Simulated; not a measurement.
Start of a relaxation of (Sr,Ba)ZrO3 alloy cell BaSr3Zr4O12 (perovskite start), prepared with a machine-learned potential:

```yaml
crystal:
  lattice:
    - [4.18832, 4.18327, -0.00283]
    - [-4.18537, 4.18032, 0.00075]
    - [-0.00359, -0.00208, 8.37988]
  atoms:
    - { symbol: Sr, position: [0.98520, 0.99901, 0.00509] }
    - { symbol: Ba, position: [0.99701, 0.00375, 0.50132] }
    - { symbol: Sr, position: [0.48195, 0.50988, 0.00549] }
    - { symbol: Sr, position: [0.47802, 0.50256, 0.50843] }
    - { symbol: Zr, position: [0.49717, 0.00417, 0.24782] }
    - { symbol: Zr, position: [0.49885, 0.00446, 0.75249] }
    - { symbol: Zr, position: [0.99627, 0.50339, 0.24771] }
    - { symbol: Zr, position: [0.99611, 0.50347, 0.75280] }
    - { symbol: O, position: [0.50950, 0.94602, 0.99827] }
    - { symbol: O, position: [0.50164, 0.06401, 0.49783] }
    - { symbol: O, position: [0.01523, 0.56299, 0.99848] }
    - { symbol: O, position: [0.01457, 0.46411, 0.49820] }
    - { symbol: O, position: [0.29326, 0.71253, 0.27136] }
    - { symbol: O, position: [0.22642, 0.78015, 0.72732] }
    - { symbol: O, position: [0.71675, 0.28852, 0.21574] }
    - { symbol: O, position: [0.79220, 0.21422, 0.77830] }
    - { symbol: O, position: [0.21342, 0.21637, 0.21493] }
    - { symbol: O, position: [0.28931, 0.28865, 0.77508] }
    - { symbol: O, position: [0.78627, 0.78915, 0.26252] }
    - { symbol: O, position: [0.71578, 0.71489, 0.72193] }
```

These are PBE (plane waves to 420 eV, PAW) values and carry that method's errors. Spin–orbit coupling is left out. Its k-point mesh 4×4×3, Fermi–Dirac width 0.01 eV.

Held fixed: nothing of the cell; free forces relaxed under 0.03 eV/Å.

Q: What does it relax into, and how much energy is released?

A: The energy falls by 0.078 eV, and the end has space group P1.

```yaml
crystal:
  lattice:
    - [4.17551, 4.14097, 0.00294]
    - [-4.17564, 4.14113, -0.00261]
    - [0.00554, 0.00033, 8.33137]
  atoms:
    - { symbol: Sr, position: [0.00603, 0.99784, 0.00454] }
    - { symbol: Ba, position: [0.00089, 0.00312, 0.49708] }
    - { symbol: Sr, position: [0.49168, 0.51200, 0.99716] }
    - { symbol: Sr, position: [0.50284, 0.50102, 0.50745] }
    - { symbol: Zr, position: [0.50004, 0.00450, 0.24723] }
    - { symbol: Zr, position: [0.50154, 0.00345, 0.75199] }
    - { symbol: Zr, position: [0.99933, 0.50385, 0.24720] }
    - { symbol: Zr, position: [0.00033, 0.50231, 0.75197] }
    - { symbol: O, position: [0.45351, 0.95893, 0.99870] }
    - { symbol: O, position: [0.52938, 0.04845, 0.49847] }
    - { symbol: O, position: [0.04427, 0.55104, 0.99870] }
    - { symbol: O, position: [0.95614, 0.47388, 0.49847] }
    - { symbol: O, position: [0.28986, 0.71403, 0.28691] }
    - { symbol: O, position: [0.22664, 0.77719, 0.71573] }
    - { symbol: O, position: [0.71449, 0.28941, 0.20871] }
    - { symbol: O, position: [0.78710, 0.21670, 0.79154] }
    - { symbol: O, position: [0.21121, 0.21703, 0.23901] }
    - { symbol: O, position: [0.28809, 0.28911, 0.75062] }
    - { symbol: O, position: [0.78690, 0.79273, 0.23965] }
    - { symbol: O, position: [0.71467, 0.71568, 0.74996] }
```
